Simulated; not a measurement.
**Effective masses and thermopower of BP (Imm2)**

```yaml
crystal:
  lattice:
    - [0.07176, 2.32939, 2.22663]
    - [2.32939, 0.07176, 2.22663]
    - [2.40115, 2.40115, 0.00000]
  atoms:
    - { symbol: B, position: [0.00249, 0.00249, 0.99751] }
    - { symbol: P, position: [0.24751, 0.24751, 0.25249] }
```

Method: PBE with spin-orbit coupling, rigid bands (plane waves, PAW). Condition of this run: uniaxial stress along [110] of -20 GPa (compression positive) (the target of the relaxation). Geometry: cell and atoms relaxed with PBEsol, then loaded as said.

* **band gap**: 0.36 eV
* **electron conductivity mass (300 K, dilute)**: 0.26 (x), 0.26 (y), 2.3 (z) mₑ
* **hole conductivity mass (300 K, dilute)**: 0.28 (x), 0.28 (y), 0.43 (z) mₑ
* **effective density of states N_c (300 K)**: 1.7e19 cm⁻³
* **effective density of states N_v (300 K)**: 4.3e18 cm⁻³
* **density-of-states mass, electrons**: 0.77 mₑ
* **density-of-states mass, holes**: 0.31 mₑ
* **Seebeck coefficient, n-type 1e19 cm⁻³, 300 K**: -264 μV/K
* **best n-type power factor at 300 K for τ = 10 fs (best axis; densities from 1e16 to 1e21 cm⁻³ tried, whether or not they can be reached)**: 9.7 μW/(cm·K²) at 3e19 cm⁻³
* **Seebeck coefficient, p-type 1e19 cm⁻³, 300 K**: 175 μV/K
* **best p-type power factor at 300 K for τ = 10 fs (best axis; densities from 1e16 to 1e21 cm⁻³ tried, whether or not they can be reached)**: 8.1 μW/(cm·K²) at 3e20 cm⁻³

Rigid bands; masses and Seebeck coefficients take one relaxation time τ for all states and one kind of carrier; polarons and phonon drag are left out. Geometry: cell and atoms relaxed with PBEsol.
